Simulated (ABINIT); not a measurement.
How far to go with the SCF threshold: GaP (R3m, 2 atoms in the cell)

```yaml
crystal:
  lattice:
    - [0.00000, 2.73318, 2.73318]
    - [2.73318, 0.00000, 2.73318]
    - [2.73318, 2.73318, 0.00000]
  atoms:
    - { symbol: Ga, position: [0.00528, 0.00528, 0.00528] }
    - { symbol: P, position: [0.25000, 0.25000, 0.25000] }
```

Method: PBE, PAW (JTH v2.0 PBE PAW) (plane waves; ABINIT 10.0.3).

Base settings: pseudos = [Ga.GGA_PBE-JTH.xml, P.GGA_PBE-JTH.xml]; ecut = 21 Ha; pawecutdg = 42 Ha; pawxcdev = 0; occopt = 3; tsmear = 0.02 eV; ngkpt = 4 4 4; nshiftk = 1; shiftk = 0 0 0; potentials = JTH v2.0 PBE PAW.

In this ladder: tolvrs = default.

The mesh stays at the base's, so the ladder's end is converged at best in this setting alone.

Only quantities that move along the ladder and can be compared are tabulated.

The count of work is k-points × plane waves × bands × iterations; it is no time. 

The starting cell has typed, rounded lattice constants, without a prior relaxation at this level. Its lattice was rescaled by up to half a per cent. One atom was moved a little off its site on purpose.

| toldfe | pressure (GPa) | largest difference of a force vector from the last step's (eV/Å) | count of work / last |
|---|---|---|---|
| 0.0037 Ha | -3.35 | 0.008 | 0.17 |
| 0.00037 Ha | -3.35 | 0.008 | 0.17 |
| 3.7e-05 Ha | 2.11 | 0.005 | 0.26 |
| 3.7e-06 Ha | 2.29 | 0.000 | 0.35 |
| 3.7e-07 Ha | 2.29 | 0.000 | 0.35 |
| 3.7e-08 Ha | 2.30 | 0.000 | 0.43 |
| 3.7e-09 Ha | 2.30 | 0.000 | 0.43 |
| 3.7e-10 Ha | 2.30 | 0.000 | 0.52 |
| 3.7e-12 Ha | 2.30 | 0.000 | 0.61 |
| 3.7e-14 Ha | 2.30 | 0.000 | 1.0 |

Coarsest toldfe that holds the forces within 0.005 eV/Å of the last step, with all finer ones: 3.7e-05 Ha, at 0.26 of the last step's count of work; the step before is off by 0.008 eV/Å.

Coarsest toldfe that holds the pressure within 1 GPa of the last step, with all finer ones: 3.7e-05 Ha, at 0.26 of the last step's count of work; the step before is off by 5.6 GPa.

Two neighbours can agree and both be off: 0.0037 Ha and 0.00037 Ha differ by 0.00 GPa in the pressure, yet lie about 5.6 GPa from the last step.
